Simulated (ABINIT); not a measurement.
A self-consistent single point of BP (R3m, 2 atoms in the cell) with ABINIT.

Computed with PBE, norm-conserving pseudopotentials (PseudoDojo nc-sr-05 PBE standard) (plane waves; ABINIT).

The change in words: lattice scaled by 0.98; ngkpt: 7 7 7 → 9 9 9. Reference geometry:
```yaml
crystal:
  lattice:
    - [0.00000, 2.28135, 2.28135]
    - [2.28135, 0.00000, 2.28135]
    - [2.28135, 2.28135, 0.00000]
  atoms:
    - { symbol: B, position: [0.00633, 0.00633, 0.00633] }
    - { symbol: P, position: [0.25000, 0.25000, 0.25000] }
```

Reference input (self-consistent single point, DFT, PBE, plane waves, norm-conserving pseudopotentials (PseudoDojo nc-sr-05 PBE standard)): pseudos = [B.upf, P.upf]; ecut = 38 Ha; ixc = 11; occopt = 3; tsmear = 0.00183747 Ha; ngkpt = 7 7 7; nshiftk = 1; shiftk = 0 0 0; potentials = PseudoDojo nc-sr-05 PBE standard; nband = 9; kptopt = 1; nstep = 80. This run's input differs from it in these lines:

```diff
@@ -3,3 +3,3 @@
 pseudos "B.upf, P.upf"
-acell 6.0968538404 6.0968538404 6.0968538404
+acell 5.9749167635 5.9749167635 5.9749167635
 rprim
@@ -7,3 +7,3 @@
          0.7071067812    0.0000000000    0.7071067812
-         0.7071067812    0.7071067812    0.0000000000
+         0.7071067812    0.7071067812   -0.0000000000
 natom 2
@@ -21,3 +21,3 @@
 kptopt 1
-ngkpt 7 7 7
+ngkpt 9 9 9
 nshiftk 1
```

Output (repeated stretches shortened):

```
--- !BeginCycle
solver: {iscf: 7, nstep: 80, nline: 4, wfoptalg: 0, }
tolerances: {toldfe: 1.00E-09, }
...

     iter   Etot(hartree)      deltaE(h)  residm     vres2
 ETOT  1  -9.8635225762354    -9.864E+00 7.494E-02 1.505E+02
 ETOT  2  -9.8898501979001    -2.633E-02 2.449E-02 2.910E+01
 ETOT  3  -9.8946965377867    -4.846E-03 1.688E-02 1.534E-01
 ETOT  4  -9.8947168588879    -2.032E-05 2.673E-03 3.201E-03
 ETOT  5  -9.8947170454002    -1.865E-07 1.949E-03 5.769E-05
 ETOT  6  -9.8947170481503    -2.750E-09 6.700E-04 8.956E-07
 ETOT  7  -9.8947170481952    -4.493E-11 5.431E-04 3.139E-08
 ETOT  8  -9.8947170481965    -1.300E-12 2.332E-04 7.313E-10
 At SCF step    8, etot is converged :
  for the second time, diff in etot=  1.300E-12 < toldfe=  1.000E-09

 Cartesian components of stress tensor (hartree/bohr^3)
  sigma(1 1)= -3.12612735E-04  sigma(3 2)= -7.09751114E-05
  sigma(2 2)= -3.12612735E-04  sigma(3 1)= -7.09751114E-05
  sigma(3 3)= -3.12612735E-04  sigma(2 1)= -7.09751114E-05

 ----iterations are completed or convergence reached----

 reduced coordinates (array xred) for    2 atoms
       0.006327000000      0.006327000000      0.006327000000
       0.250000000000      0.250000000000      0.250000000000
 cartesian forces (eV/Angstrom) at end:
    1     -0.64179986459029    -0.64179986459029    -0.64179986459029
    2      0.64179986459029     0.64179986459029     0.64179986459029
 frms,max,avg= 6.4179986E-01 6.4179986E-01   1.566E-08  1.566E-08  1.566E-08 e/A
   [... lines left out ...]
 Fermi (or HOMO) energy (hartree) =   0.31095   Average Vxc (hartree)=  -0.40657
   [... lines left out ...]
total_energy        : -9.89471704819649E+00
total_energy_eV     : -2.69248943784561E+02
band_energy         :  3.29102815342718E-01
...

-Cartesian components of stress tensor (GPa)         [Pressure=  9.1974E+00 GPa]
- sigma(1 1)= -9.19738265E+00  sigma(3 2)= -2.08815952E+00
- sigma(2 2)= -9.19738265E+00  sigma(3 1)= -2.08815952E+00
- sigma(3 3)= -9.19738265E+00  sigma(2 1)= -2.08815952E+00

 Calculation completed.
```

The run converged in 8 iterations. Against the reference run the free energy goes up by 13.5 meV/atom, the pressure goes from -1.35 to 9.20 GPa, the largest force goes from 1.005 to 1.112 eV/Å and the gap on the mesh goes from 1.033 to 0.952 eV.

The starting cell has typed, rounded lattice constants, without a prior relaxation at this level. Its lattice was rescaled by up to half a per cent. One atom was moved a little off its site on purpose. For this run, on top of that: lattice scaled by 0.98. With a pressure of about 9 GPa the cell is away from its equilibrium volume at this level. Forces in this geometry exceed 1 eV/Å.
